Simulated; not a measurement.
A computed series for LiNbO3: response to strain

The reference is LiNbO$_{3}$ (space group R-3c, No. 167; a = 5.185 Å, c = 13.689 Å (hexagonal axes)). This is the paraelectric high-temperature phase, kept centrosymmetric in every relaxation; at room temperature LiNbO$_{3}$ is ferroelectric (R3c), with Li and Nb displaced along c. Axes: x lies along a and z along c of the hexagonal cell.

Strains are applied to the cell and any free atomic positions relax; under biaxial strain the out-of-plane vector relaxes too; under stress the whole cell relaxes.

Level of theory: DFT with r2SCAN, PAW potentials and a 500 eV plane-wave cutoff, no SOC.

| case | space group | band gap | volume per atom |
|---|---|---|---|
| base | R-3c (No. 167) | 2.97 eV | 10.62 Å³ |
| biaxial strain −3.12 %, plane normal [001], relaxed out of plane | R-3c (No. 167) | 3.03 eV | 10.22 Å³ |
| biaxial strain +0.76 %, plane normal [001], relaxed out of plane | R-3c (No. 167) | 2.95 eV | 10.73 Å³ |
| biaxial strain +1.32 %, plane normal [001], relaxed out of plane | R-3c (No. 167) | 2.93 eV | 10.80 Å³ |
| isotropic strain −5.05 % | R-3c (No. 167) | 3.34 eV | 9.09 Å³ |
| isotropic strain −0.64 % | R-3c (No. 167) | 3.04 eV | 10.42 Å³ |
| uniaxial stress, 8 GPa compression along z | R-3c (No. 167) | 2.98 eV | 10.46 Å³ |
| uniaxial stress, 8 GPa tension along x | C2/c (No. 15) | 2.89 eV | 10.82 Å³ |

Gaps are Kohn–Sham eigenvalue differences; semilocal functionals usually give less than the measured gap. Stability under load was not tested beyond the relaxation.
